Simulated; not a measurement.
Given:

```
CELL_PARAMETERS angstrom
     -3.15609     3.15609     6.33564
      3.15609    -3.15609     6.33564
      3.15609     3.15609    -6.33564
ATOMIC_POSITIONS crystal
  Zn 0.00000 0.00000 0.00000
  Zn 0.75000 0.25000 0.50000
  Sn 0.50000 0.50000 0.00000
  Sn 0.25000 0.75000 0.50000
  Sb 0.37500 0.34903 0.47403
  Sb 0.87500 0.90097 0.52597
  Sb 0.09903 0.62500 0.97403
  Sb 0.65097 0.12500 0.02597
```

No spin polarisation.

The values are results of r2SCAN, scalar-relativistic without spin-orbit coupling, not measurements. Settings: 11×11×11 k-points, 0.05 eV Fermi–Dirac smearing.

Task: Predict the width of the top valence band, valence-band top at Γ, band gap and gap character.

Result: 
* **Width of the top valence band**: 1.43 eV
* **Valence-band top at Γ (three highest levels, from the VBM)**: 0.00, 0.00, -0.01 eV
* **Band gap**: 0.18 eV
* **Gap character**: direct at Γ

With Sb present, leaving out spin-orbit coupling can shift gaps and masses markedly. A substituted structure can be a hypothetical phase: it was relaxed in the symmetry of its start and not tested for stability. A zero or small gap at this level can be the functional's error rather than a property of the material.
